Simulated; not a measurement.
A working input for InSe (P6_3/mmc, 8 atoms in the cell) (DFT, revPBE, plane waves, PAW files made with PBE):

Input:
```yaml
# InSe
crystal:
  lattice:
    - [4.04455900, 0.00000000, 0.00000000]
    - [-2.02228000, 3.50269100, 0.00000000]
    - [0.00000000, 0.00000000, 17.44064000]
  atoms:
    - { symbol: In, position: [0.33333300, 0.66666700, 0.33030000] }
    - { symbol: In, position: [0.66666700, 0.33333300, 0.66970000] }
    - { symbol: In, position: [0.66666700, 0.33333300, 0.83030000] }
    - { symbol: In, position: [0.33333300, 0.66666700, 0.16970000] }
    - { symbol: Se, position: [0.33333300, 0.66666700, 0.59732000] }
    - { symbol: Se, position: [0.66666700, 0.33333300, 0.40268000] }
    - { symbol: Se, position: [0.66666700, 0.33333300, 0.09732000] }
    - { symbol: Se, position: [0.33333300, 0.66666700, 0.90268000] }
basis:
  ecutwfc: 420.0
kpoints:
  mp_grid: { grid: [6, 6, 2] }
hamiltonian:
  xc: revpbe
  pseudopotentials: { paw: { folder: ./paw }, kind: paw }
scf:
  occupations: { method: gaussian, width: 0.01 }
output:
  forces: true
  eigenvalues: true
  stress: true
```

The run converged in 10 iterations: free energy E − TS (on the zero of these files) -44313.4640 eV; top of the valence band (on the code's own zero) 6.44 eV; gap on the k-point mesh 0.63 eV; pressure 2.71 GPa; largest force (vector length) 0.234 eV/Å. Each of these slips is then made, one at a time:

(1)
```diff
+  convergence: { dr2_threshold: 1.0e-01 eV }
```

(2)
```diff
+  max_iter: 4
```

(3)
```diff
-  xc: revpbe
+  xc: gga
```

### Question
How does each altered input end?

### Answer

(1) A convergence threshold that is too loose. The run converged in 4 iterations without an error; against the sound input the free energy rises by 1.3 meV/atom, the pressure stays at 2.71 GPa, the largest force goes from 0.234 to 0.245 eV/Å and the gap on the mesh goes from 0.634 to 0.618 eV.

(2) An iteration limit that is too low. The run ended unconverged after 4 iterations.
```
did not converge after 4 iterations: dr2 = 1.26e-2 (threshold 1.00e-7), under the density mixer `msr1`, which `scf.mixing.algorithm: auto` chose by the deck's other keys (type `scf.mixing.algorithm: msr1` to keep it); raise `scf.max_iter`, which need not help a stalled SCF, or adjust the mixing (`scf.mixing`) or, under a smearing, its width (`scf.o [...]
```

(3) A value that the program does not know. The program stopped before any SCF iteration.
```
Error: YAML parse error: error: line 21 column 7: hamiltonian.xc: unknown variant `gga`, expected one of `lda`, `lda-pw`, `pw92`, `pbe`, `pbesol`, `rpbe`, `revpbe`, `blyp`, `pbe0`, `revpbe0`, `b3lyp`, `b3lyp5`, `hse06`, `wpbeh`, `hiss`, `lc_wpbe`, `cam_b3lyp`, `hf`, `r2scan`, `r2scanh`, `r2scan0`, `r2scan50`
  --> <input>:21:7
   |
19 |  [...]
```

The starting cell comes from a database of computed structures (which also holds hypothetical and non-ambient phases and stackings), without a prior relaxation at this level. Its lattice was rescaled by a random factor within 2.5 % of one. The program's pressure includes its estimate of the finite-basis (Pulay) stress.

Left out of this page: 4 runs of the series outside the window shown, repeating another row's setting, or not comparable.
